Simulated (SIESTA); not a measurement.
SIESTA run on NiSi2 (I4mm, 3 atoms in the cell): self-consistent single point

Level of theory: SIESTA 5.4.2 with GGA PBE, numerical atomic orbitals DZP, PseudoDojo PBE standard norm-conserving potentials (rewritten from UPF to PSML).

This input was run:

```
# files in the folder: Si.psml Ni.psml (PseudoDojo PBE standard)
SystemName  NiSi2
SystemLabel siesta

NumberOfAtoms                3
NumberOfSpecies              2
%block ChemicalSpeciesLabel
  1 14 Si
  2 28 Ni
%endblock ChemicalSpeciesLabel
LatticeConstant              1.0 Ang
%block LatticeVectors
     0.000000000    2.696885000    2.696885000
     2.696885000    0.000000000    2.696885000
     2.696885000    2.696885000    0.000000000
%endblock LatticeVectors
AtomicCoordinatesFormat      Ang
%block AtomicCoordinatesAndAtomicSpecies
     1.348442500    1.348442500    1.348442500  1
     4.045327500    4.045327500    4.045327500  1
     0.000000000    0.000000000    0.050000248  2
%endblock AtomicCoordinatesAndAtomicSpecies

XC.functional                GGA
XC.authors                   PBE
PAO.BasisSize                DZP
PAO.EnergyShift              0.01 Ry
MeshCutoff                   350 Ry
%block kgrid.MonkhorstPack
    5   0   0  0.0
    0   5   0  0.0
    0   0   5  0.0
%endblock kgrid.MonkhorstPack
OccupationFunction           MP
OccupationMPOrder            0
ElectronicTemperature        100.0 meV

MaxSCFIterations             150
SCF.Mixer.Method             Pulay
SCF.Mixer.Weight             0.2
SCF.Mixer.History            8
SCF.DM.Tolerance             1.0E-04
Diag.ParallelOverK           true
WriteForces                  true
```

The program printed (abridged):

```
reinit: Reading from file input.fdf

reinit: System Name: NiSi2
reinit: System Label: siesta

coor:   Atomic-coordinates input format  =     Cartesian coordinates
coor:                                          (in Angstroms)

siesta: Atomic coordinates (Bohr) and species
siesta:      2.54819   2.54819   2.54819  1        1
siesta:      7.64456   7.64456   7.64456  1        2
siesta:      0.00000   0.00000   0.09449  2        3

siesta: System type = bulk

initatomlists: Number of atoms, orbitals, and projectors:      3    45    54

siesta: ******************** Simulation parameters ****************************
redata: Spin configuration                          = none
redata: Time-Reversal Symmetry                      = T
redata: Number of Atomic Species                    =        2
redata: Mesh Cutoff                                 =   350.0000 Ry
redata: Net charge of the system                    =     0.0000 |e|
redata: Min. number of SCF Iter                     =        0
redata: Max. number of SCF Iter                     =      150
redata: SCF convergence failure will abort job
redata: SCF mix quantity                            = Hamiltonian
redata: Mix DM or H after convergence               =   F
redata: Recompute H after scf cycle                 =   F
redata: Mix DM in first SCF step                    =   T
redata: No kicks to SCF
redata: DM Mixing Weight for Kicks                  =     0.5000
redata: Require Harris convergence for SCF          =   F
redata: Harris energy tolerance for SCF             =     0.000100 eV
redata: Require DM convergence for SCF              =   T
redata: DM tolerance for SCF                        =     0.000100
redata: Require EDM convergence for SCF             =   F
redata: EDM tolerance for SCF                       =     0.001000 eV
redata: Require H convergence for SCF               =   T
redata: Hamiltonian tolerance for SCF               =     0.001000 eV
redata: Require (free) Energy convergence for SCF   =   F
redata: (free) Energy tolerance for SCF             =     0.000100 eV
redata: Using DFT-D3 dispersion                     =   F
redata: Using Saved Data (generic)                  =   F
redata: Method of Calculation                       = Diagonalization
redata: Electronic Temperature                      =  1160.4518 K
redata: Number of TDED substeps                     =        3
redata: Dynamics option                             = Single-point calculation
redata: Save all siesta data in one NC              =   F
redata: ***********************************************************************

%block SCF.Mixers
  Pulay
%endblock SCF.Mixers

%block SCF.Mixer.Pulay
  # Mixing method
  method pulay
  variant stable

  # Mixing options
  weight 0.2000
  weight.linear 0.2000
  history 8
%endblock SCF.Mixer.Pulay

DM_history_depth set to one: no extrapolation allowed by default for geometry relaxation
Size of DM history Fstack: 1
Total number of electrons:    26.000000
Total ionic charge:    26.000000

* ProcessorY, Blocksize:    1  46

* Orbital distribution balance (max,min):    45    45

 Kpoints in:           75 . Kpoints trimmed:           63

siesta: k-grid: Number of k-points = 63
siesta: k-points from Monkhorst-Pack grid
siesta: k-cutoff (effective) =     9.535 Ang
siesta: k-point supercell and displacements
siesta: k-grid:     5     0     0      0.000
siesta: k-grid:     0     5     0      0.000
siesta: k-grid:     0     0     5      0.000

diag: Algorithm                                     = D&C
diag: Parallel over k                               =   F
diag: Use parallel 2D distribution                  =   F
diag: Parallel block-size                           = 46
diag: Parallel distribution                         =     1 x     1
diag: Used triangular part                          = Lower
diag: Absolute tolerance                            =  0.100E-15
diag: Orthogonalization factor                      =  0.100E-05
diag: Memory factor                                 =  1.0000

superc: Internal auxiliary supercell:     7 x     7 x     7  =     343
superc: Number of atoms, orbitals, and projectors:   1029  15435  18522

                        Single-point calculation

superc: Internal auxiliary supercell:     7 x     7 x     7  =     343
superc: Number of atoms, orbitals, and projectors:   1029  15435  18522

outcell: Unit cell vectors (Ang):
        0.000000    2.696885    2.696885
        2.696885    0.000000    2.696885
        2.696885    2.696885    0.000000

outcell: Cell vector modules (Ang)   :    3.813971    3.813971    3.813971
outcell: Cell angles (23,13,12) (deg):     60.0000     60.0000     60.0000
outcell: Cell volume (Ang**3)        :     39.2299
new_DM -- step:     1
Initializing Density Matrix...

Attempting to read DM from file... Failed...
DM filled with atomic data:

InitMesh: MESH = 36 x 36 x 36 = 46656
InitMesh: Mesh cutoff (required, used) =   350.000   369.355 Ry

stepf: Methfessel-Paxton step function
       Using Hermite-Gauss polynomials of order  0

        iscf     Eharris(eV)        E_KS(eV)     FreeEng(eV)     dDmax    Ef(eV) dHmax(eV)
   scf:    1    -4694.330724    -4766.112273    -4766.120052  1.562426 -2.303911 37.684569
   scf:    2    -4762.897956    -4790.256824    -4790.262188  0.509309 -4.258442 15.768652
   scf:    3    -4797.634236    -4795.277887    -4795.283235  0.114628 -3.725736  3.117774
   scf:    4    -4740.384515    -4777.642496    -4777.648539  0.326788 -2.565818 28.216430
   scf:    5    -4797.617180    -4795.577402    -4795.583073  0.301388 -3.583769  0.250289
   scf:    6    -4795.577079    -4795.577243    -4795.582920  0.000473 -3.584117  0.270700
   [... 2 lines left out ...]
   scf:    9    -4795.578883    -4795.578846    -4795.584593  0.000571 -3.567451  0.010074
   scf:   10    -4795.578846    -4795.578846    -4795.584594  0.000034 -3.567158  0.004296
   scf:   11    -4795.578846    -4795.578846    -4795.584595  0.000010 -3.567095  0.003215
   scf:   12    -4795.578845    -4795.578846    -4795.584595  0.000013 -3.566993  0.001394
   scf:   13    -4795.578845    -4795.578845    -4795.584595  0.000011 -3.566911  0.000001

SCF Convergence by DM+H criterion
max |DM_out - DM_in|         :     0.0000108662
max |H_out - H_in|      (eV) :     0.0000009907
SCF cycle converged after 13 iterations

Using DM_out to compute the final energy and forces

siesta: E_KS(eV) =            -4795.5788

siesta: E_KS - E_eggbox =     -4795.5788

siesta: Atomic forces (eV/Ang):
     1   -0.000285   -0.000285    0.273188
     2    0.000285    0.000285    0.273755
     3   -0.000002   -0.000002   -0.551200
   Tot   -0.000003   -0.000003   -0.004256
   Max    0.551200
   Res    0.224449    sqrt( Sum f_i^2 / 3N )
   Max    0.551200    constrained

Stress tensor Voigt[x,y,z,yz,xz,xy] (kbar):      -43.20      -43.20      -41.65       -0.31       -0.31       -0.31
(Free)E + p*V (eV/cell)    -4794.5395
Target enthalpy (eV/cell)    -4795.5846

siesta: Program's energy decomposition (eV):
siesta: Ebs     =      -785.396552
siesta: Eions   =      6175.529617
siesta: Ena     =       464.514916
siesta: Ekin    =      2237.707562
siesta: Enl     =      -689.458280
siesta: Eso     =         0.000000
siesta: Edftu   =         0.000000
siesta: DEna    =        36.712420
siesta: DUscf   =         1.065313
siesta: DUext   =         0.000000
siesta: Ex      =      -629.051568
siesta: Ec      =       -41.539592
siesta: Exc     =      -670.591160
siesta: Eharris =     -4795.578845
siesta: Etot    =     -4795.578845
siesta: FreeEng =     -4795.584595

siesta: Atomic forces (eV/Ang):
siesta:      1   -0.000285   -0.000285    0.273188
siesta:      2    0.000285    0.000285    0.273755
siesta:      3   -0.000002   -0.000002   -0.551200
siesta: ----------------------------------------
siesta:    Tot   -0.000003   -0.000003   -0.004256

siesta: Stress tensor (static) (eV/Ang**3):
siesta:    -0.026961   -0.000192   -0.000192
siesta:    -0.000192   -0.026961   -0.000192
siesta:    -0.000192   -0.000192   -0.025996

siesta: Cell volume =         39.229907 Ang**3

siesta: Pressure (static):
siesta:                Solid            Molecule  Units
siesta:           0.00029014          0.00015525  Ry/Bohr**3
siesta:           0.02663923          0.01425482  eV/Ang**3
siesta:          42.68075932         22.83873837  kBar
```

The run converged in 13 iterations.

The starting cell has typed, rounded lattice constants, without a prior relaxation at this level. Its lattice was rescaled by up to half a per cent. One atom was moved a little off its site on purpose. Spin polarisation is off. Values carry the incompleteness of an atom-centred basis. With a pressure of about 4 GPa the cell is away from its equilibrium volume at this level.
